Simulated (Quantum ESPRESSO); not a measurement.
Several settings converged on Sc (P-3m1, 2 atoms in the cell)

```
CELL_PARAMETERS angstrom
      1.65996    -2.87514     0.00000
      1.65996     2.87514     0.00000
      0.00000     0.00000     5.28581
ATOMIC_POSITIONS crystal
  Sc 0.33333 0.66667 0.25946
  Sc 0.66667 0.33333 0.75000
```

Base method: PBE, GBRV 1.5 ultrasoft (PBE) pseudopotentials (plane waves; Quantum ESPRESSO).

Base settings: ecutwfc = 50 Ry; ecutrho = 400 Ry; occupations = smearing; smearing = fermi-dirac; degauss = 0.0073499 Ry; potentials = {Sc: sc_pbe_v1.uspp.F.UPF}; K_POINTS = automatic 5 5 3 0 0 0; conv_thr = 1e-10 Ry; mixing_beta = 0.7.

The count of work is k-points × plane waves × bands × iterations; it is no time. Core times come from one kind of shared machine, to one figure; runs under 30 s give none.

**The k-point mesh at a smearing width of 0.05 eV**

In this ladder: degauss = 0.0036749 Ry.

The second cell is the first with its lattice scaled by 0.98.

Only quantities that move along the ladder and can be compared are tabulated.

| K_POINTS | free energy less the last step's (meV/atom) | energy of the compressed cell less the first (meV/atom) | pressure (GPa) | largest difference of a force vector from the last step's (eV/Å) | count of work / last | core time / last (rough) |
|---|---|---|---|---|---|---|
| automatic 4 4 2 0 0 0 | -12.49 | 8.67 | -0.80 | 0.014 | 0.014 | – |
| automatic 5 5 3 0 0 0 | 17.81 | 8.69 | -0.73 | 0.008 | 0.020 | – |
| automatic 6 6 3 0 0 0 | 5.77 | 3.31 | -1.20 | 0.010 | 0.028 | – |
| automatic 7 7 4 0 0 0 | -3.65 | 3.18 | -1.29 | 0.003 | 0.046 | – |
| automatic 9 9 5 0 0 0 | -0.29 | 4.79 | -1.13 | 0.001 | 0.082 | – |
| automatic 10 10 6 0 0 0 | 0.52 | 4.51 | -1.14 | 0.002 | 0.11 | – |
| automatic 12 12 7 0 0 0 | -0.28 | 4.49 | -1.15 | 0.000 | 0.20 | 0.2 |
| automatic 18 18 10 0 0 0 | 0.03 | 4.53 | -1.14 | 0.000 | 0.50 | 0.5 |
| automatic 22 22 12 0 0 0 | 0.00 | 4.53 | -1.14 | 0.000 | 1.0 | 1 |

Coarsest K_POINTS that holds the pressure within 0.05 GPa of the last step, with all finer ones: automatic 9 9 5 0 0 0, at 0.082 of the last step's count of work; the step before is off by 0.15 GPa.

Coarsest K_POINTS that holds the energy of the compressed cell less the first within 0.5 meV/atom of the last step, with all finer ones: automatic 9 9 5 0 0 0, at 0.082 of the last step's count of work; the step before is off by 1.3 meV/atom.

Coarsest K_POINTS that holds the forces within 0.005 eV/Å of the last step, with all finer ones: automatic 7 7 4 0 0 0, at 0.046 of the last step's count of work; the step before is off by 0.010 eV/Å.

Two neighbours can agree and both be off: automatic 4 4 2 0 0 0 and automatic 5 5 3 0 0 0 differ by 0.02 meV/atom in the energy of the compressed cell less the first, yet lie about 4.2 meV/atom from the last step.

**The width of Gaussian smearing**

In this ladder: smearing = gaussian; K_POINTS = automatic 8 8 5 0 0 0.

Narrow widths need finer meshes than wide ones, so the last steps can hold mesh noise.

Only quantities that move along the ladder and can be compared are tabulated; pressure and forces are left out, as mesh noise rules them at narrow widths.

| degauss | free energy less the last step's (meV/atom) | energy extrapolated to zero width less the last step's (meV/atom) |
|---|---|---|
| 0.073499 Ry | -420.31 | -36.87 |
| 0.036749 Ry | -121.53 | -15.75 |
| 0.02205 Ry | -48.40 | -5.30 |
| 0.0147 Ry | -22.39 | -2.10 |
| 0.0073499 Ry | -4.91 | -0.25 |
| 0.0036749 Ry | 0.00 | 0.00 |

Widest degauss that holds the free energy within 2 meV/atom: not settled: the last two steps still differ by 4.9 meV/atom, over half the tolerance, so the ladder does not show it.

Widest degauss that holds the energy extrapolated to zero width within 0.5 meV/atom of the last step, with all finer ones: 0.0073499 Ry; the step before is off by 2.1 meV/atom.

The extrapolation to zero width removes most of the smearing's effect on the energy.

**The mesh under tetrahedron occupations**

In this ladder: occupations = tetrahedra_opt; smearing = default; degauss = default.

Only quantities that move along the ladder and can be compared are tabulated.

| K_POINTS | free energy less the last step's (meV/atom) | pressure (GPa) | largest difference of a force vector from the last step's (eV/Å) | count of work / last | core time / last (rough) |
|---|---|---|---|---|---|
| automatic 5 5 3 0 0 0 | 29.47 | -0.84 | 0.010 | 0.0082 | – |
| automatic 6 6 3 0 0 0 | 18.26 | -1.16 | 0.011 | 0.012 | – |
| automatic 7 7 4 0 0 0 | 9.67 | -1.08 | 0.025 | 0.019 | – |
| automatic 9 9 5 0 0 0 | 6.57 | -1.10 | 0.003 | 0.12 | 0.1 |
| automatic 11 11 6 0 0 0 | 3.39 | -1.16 | 0.004 | 0.058 | 0.08 |
| automatic 14 14 8 0 0 0 | 1.42 | -1.19 | 0.001 | 0.12 | 0.1 |
| automatic 17 17 10 0 0 0 | 0.62 | -1.21 | 0.001 | 0.18 | 0.2 |
| automatic 21 21 12 0 0 0 | 0.22 | -1.22 | 0.001 | 0.36 | 0.4 |
| automatic 27 27 15 0 0 0 | 0.00 | -1.21 | 0.000 | 1.0 | 1 |

Coarsest K_POINTS that holds the pressure within 0.1 GPa of the last step, with all finer ones: automatic 11 11 6 0 0 0, at 0.058 of the last step's count of work and about 0.08 of the last step's time; the step before is off by 0.11 GPa.

Coarsest K_POINTS that holds the free energy within 5 meV/atom of the last step, with all finer ones: automatic 11 11 6 0 0 0, at 0.058 of the last step's count of work and about 0.08 of the last step's time; the step before is off by 6.6 meV/atom.

Coarsest K_POINTS that holds the forces within 0.02 eV/Å of the last step, with all finer ones: automatic 9 9 5 0 0 0, at 0.12 of the last step's count of work and about 0.1 of the last step's time; the step before is off by 0.025 eV/Å. This run needed unusually many SCF iterations, so it cost more than the finer automatic 11 11 6 0 0 0; its cost isn't typical of its mesh.

On the base run: the starting cell has typed, rounded lattice constants, without a prior relaxation at this level. Its lattice was rescaled by up to half a per cent. One atom was moved a little off its site on purpose. Without a gap this mesh is coarse (it stands for a supercell whose shortest vector is 16 Å).

Left out of this page: 2 runs of the series outside the window shown, repeating another row's setting, or not comparable.
